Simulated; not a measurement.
Take a 24-atom supercell of ZnS in the wurtzite structure (space group P6_3mc, No. 186) at its relaxed geometry as the base.

```xyz
24
Lattice="5.7677 -3.3300 -6.3057 3.8451 6.6599 0.0000 1.9226 -3.3300 6.3057" Properties=species:S:1:pos:R:3 pbc="T T T"
Zn     7.6902    -2.2200    -0.0009
Zn     5.7677     1.1100    -0.0009
Zn     3.8451     4.4399    -0.0009
Zn     9.6128     1.1100    -0.0009
Zn     3.8451    -2.2200    -0.0009
Zn     1.9226     1.1100    -0.0009
Zn     5.7677    -1.1100    -3.1538
Zn     5.7677    -1.1100     3.1519
Zn     3.8451     2.2200     3.1519
Zn     7.6902     2.2200    -3.1538
Zn     7.6902     2.2200     3.1519
Zn     1.9226    -1.1100     3.1519
S      7.6902    -2.2200    -2.3624
S      5.7677     1.1100    -2.3624
S      5.7677     1.1100     3.9432
S      9.6128     1.1100    -2.3624
S      3.8451    -2.2200    -2.3624
S      3.8451    -2.2200     3.9432
S      7.6902    -4.4399     0.7904
S      5.7677    -1.1100     0.7904
S      3.8451     2.2200     0.7904
S      9.6128    -1.1100     0.7904
S      7.6902     2.2200     0.7904
S      1.9226    -1.1100     0.7904
```

Method: PBE (PAW; 420 eV plane waves; without spin-orbit coupling).

For the base:

```
Quantity   Result
--------  -------
Pressure  0.0 GPa
```

It is then changed as follows: one S atom is removed, atoms relaxed at fixed cell, starting from a slightly rattled geometry.

Task: Predict the new largest displacement of a host atom from its site in the perfect cell and pressure.

Result: The largest displacement of a host atom from its site in the perfect cell amounts to 0.71 Å; the pressure goes from zero to -2.1 GPa.

In so small a cell the defect repeats every few ångströms: this is an ordered compound, not a dilute defect. The defect cell was run spin-polarised from a small starting moment and ends non-magnetic.
